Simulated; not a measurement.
Pressure series in Ba2HfO4

Consider Ba2HfO4 (space group I4/mmm, No. 139; a = 4.173 Å, c = 13.431 Å; a cell from a computed database, its experimental status unchecked).

Cell and atoms are relaxed at each pressure.

Computed with PBE-D3(BJ), no SOC, earlier PAW set.

| P (GPa) | V (Å³/atom) |
|---|---|
| -2.00 | 17.010 |
| -1.00 | 16.852 |
| 0.30 | 16.661 |
| 0.69 | 16.606 |
| 1.49 | 16.496 |
| 3.00 | 16.300 |
| 5.00 | 16.059 |
| 7.50 | 15.784 |
| 10.00 | 15.533 |

A third-order Birch–Murnaghan fit to these points gives V₀ = 16.70 Å³/atom, B₀ = 115 GPa and B₀′ = 4.9. At pressure 10 GPa the volume is 93.0 % of V₀.

Between the base and pressure 10 GPa the gap moves from 3.47 eV to 3.40 eV, a mean slope of -7.1 meV/GPa.

Spin-orbit coupling, missing from the scalar runs, can matter with Hf. Load acts through the strain it causes; cell and atoms are relaxed under it. Stability against distortions was not tested. No other phases were tried under pressure.
